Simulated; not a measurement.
A bare Ag wire along [100], 25 atoms a period, off equilibrium:

```yaml
crystal:
  lattice:
    - [19.50000, 0.00000, 0.00000]
    - [0.00000, 19.50000, 0.00000]
    - [0.00000, 0.00000, 4.15000]
  atoms:
    - { symbol: Ag, position: [0.28718, 0.28718, 0.00000] }
    - { symbol: Ag, position: [0.28718, 0.39359, 0.50000] }
    - { symbol: Ag, position: [0.28718, 0.50000, 0.00000] }
    - { symbol: Ag, position: [0.28718, 0.60641, 0.50000] }
    - { symbol: Ag, position: [0.28718, 0.71282, 0.00000] }
    - { symbol: Ag, position: [0.39359, 0.28718, 0.50000] }
    - { symbol: Ag, position: [0.39359, 0.39359, 0.00000] }
    - { symbol: Ag, position: [0.39359, 0.50000, 0.50000] }
    - { symbol: Ag, position: [0.39359, 0.60641, 0.00000] }
    - { symbol: Ag, position: [0.39359, 0.71282, 0.50000] }
    - { symbol: Ag, position: [0.50000, 0.28718, 0.00000] }
    - { symbol: Ag, position: [0.50000, 0.39359, 0.50000] }
    - { symbol: Ag, position: [0.50000, 0.50000, 0.00000] }
    - { symbol: Ag, position: [0.50000, 0.60641, 0.50000] }
    - { symbol: Ag, position: [0.50000, 0.71282, 0.00000] }
    - { symbol: Ag, position: [0.60641, 0.28718, 0.50000] }
    - { symbol: Ag, position: [0.60641, 0.39359, 0.00000] }
    - { symbol: Ag, position: [0.60641, 0.50000, 0.50000] }
    - { symbol: Ag, position: [0.60641, 0.60641, 0.00000] }
    - { symbol: Ag, position: [0.60641, 0.71282, 0.50000] }
    - { symbol: Ag, position: [0.71282, 0.28718, 0.00000] }
    - { symbol: Ag, position: [0.71282, 0.39359, 0.50000] }
    - { symbol: Ag, position: [0.71282, 0.50000, 0.00000] }
    - { symbol: Ag, position: [0.71282, 0.60641, 0.50000] }
    - { symbol: Ag, position: [0.71282, 0.71282, 0.00000] }
```

These are PBE (plane waves to 420 eV, PAW) values and carry that method's errors. Mesh 1×1×16. No spin polarisation. It repeats along c; a and b span vacuum. An idealised model, cut from the bulk lattice. Values not marked SOC lack spin–orbit coupling. Fermi–Dirac width 0.05 eV.

Task: What forces act on the atoms (eV/Å, in the order given)?

Result: 
| atom | Fx | Fy | Fz |
|---|---|---|---|
| Ag1 | 0.359 | 0.359 | 0.000 |
| Ag2 | 0.114 | -0.052 | 0.000 |
| Ag3 | 0.128 | 0.000 | 0.000 |
| Ag4 | 0.114 | 0.052 | 0.000 |
| Ag5 | 0.359 | -0.359 | 0.000 |
| Ag6 | -0.052 | 0.114 | 0.000 |
| Ag7 | -0.182 | -0.182 | 0.000 |
| Ag8 | -0.080 | 0.000 | 0.000 |
| Ag9 | -0.182 | 0.182 | 0.000 |
| Ag10 | -0.052 | -0.114 | 0.000 |
| Ag11 | 0.000 | 0.128 | 0.000 |
| Ag12 | 0.000 | -0.080 | 0.000 |
| Ag13 | 0.000 | 0.000 | 0.000 |
| Ag14 | 0.000 | 0.080 | 0.000 |
| Ag15 | 0.000 | -0.128 | 0.000 |
| Ag16 | 0.052 | 0.114 | 0.000 |
| Ag17 | 0.182 | -0.182 | 0.000 |
| Ag18 | 0.080 | 0.000 | 0.000 |
| Ag19 | 0.182 | 0.182 | 0.000 |
| Ag20 | 0.052 | -0.114 | 0.000 |
| Ag21 | -0.359 | 0.359 | 0.000 |
| Ag22 | -0.114 | -0.052 | 0.000 |
| Ag23 | -0.128 | 0.000 | 0.000 |
| Ag24 | -0.114 | 0.052 | 0.000 |
| Ag25 | -0.359 | -0.359 | 0.000 |
